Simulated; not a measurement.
The reference is Cu3SbSe4 (space group I-42m, No. 121; a = 5.627 Å, c = 11.184 Å). Axes: x, y, z lie along a, b, c of the conventional cell.

All numbers come from PBEsol, no SOC.

The change: every lattice vector is stretched by 1.50 %; the atoms relax in the strained cell.

Predict the stress tensor and what it implies for the stiffness.

Stress of the strained cell less that of the base (GPa, compression positive):
```
   -2.8     0.0     0.0
    0.0    -2.8     0.0
    0.0     0.0    -2.8
```

Then B = −ΔP/(ΔV/V₀) with ΔV/V₀ = 0.0457 gives secant stiffness values (nonlinear terms included at this strain): B (at held cell shape, above the free-shape value) ≈ 61 GPa.

As a check, the harmonic strain energy −½ V₀ Δσ:ε is 8.7 meV/atom; the computed energy rise is 9.2 meV/atom.

Stability against distortions was not tested. All final runs are without spin polarisation.
